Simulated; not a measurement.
Start of a relaxation of Cu-slab on Co-slab (a run towards one local minimum of the spacing) (facing Cu atop Co, held by symmetry; layers strained to one cell; started ferromagnetic):

```xyz
8
Lattice="2.4452 0.0000 0.0000 -1.2226 2.1176 0.0000 0.0000 0.0000 32.4900" Properties=species:S:1:pos:R:3 pbc="T T T"
Co     0.0000     1.4118     9.0000
Co     1.2226     0.7059    10.9950
Co     0.0000     1.4118    12.9900
Co     1.2226     0.7059    14.9850
Cu     1.2226     0.7059    17.3070
Cu     0.0000     1.4118    19.3681
Cu     0.0000     0.0000    21.4293
Cu     1.2226     0.7059    23.4904
```
Starting moments (μB, in the order of the record's atoms Co Co Co Co Cu Cu Cu Cu): 1.7 1.7 1.7 1.7 0.0 0.0 0.0 0.0.

All values below come from PBE+D3(BJ) (plane waves to 420 eV, PAW). Scalar-relativistic, without spin–orbit coupling. Its k-point mesh 21×21×1, Fermi–Dirac width 0.05 eV. A dipole correction is on.

Held fixed: the whole cell; x and y of atoms 7, 8 are held; free forces relaxed under 0.012 eV/Å.

Problem. What does it relax into, and how much energy is released?

Solution. The energy falls by 0.047 eV, and the end has space group P3m1, which the start had and the run cannot lower; the largest move of an atom within the cell is 0.140 Å (Cu8).

```xyz
8
Lattice="2.4452 0.0000 0.0000 -1.2226 2.1176 0.0000 0.0000 0.0000 32.4900" Properties=species:S:1:pos:R:3 pbc="T T T"
Co     0.0000     1.4117     8.9420
Co     1.2226     0.7059    10.9024
Co     0.0000     1.4117    12.9572
Co     1.2226     0.7059    14.9122
Cu     1.2226     0.7059    17.2981
Cu     0.0000     1.4117    19.4122
Cu     0.0000     0.0000    21.5105
Cu     1.2226     0.7059    23.6302
```
Starting moments (μB, in the order of the record's atoms Co Co Co Co Cu Cu Cu Cu): 1.7 1.7 1.7 1.7 0.0 0.0 0.0 0.0.
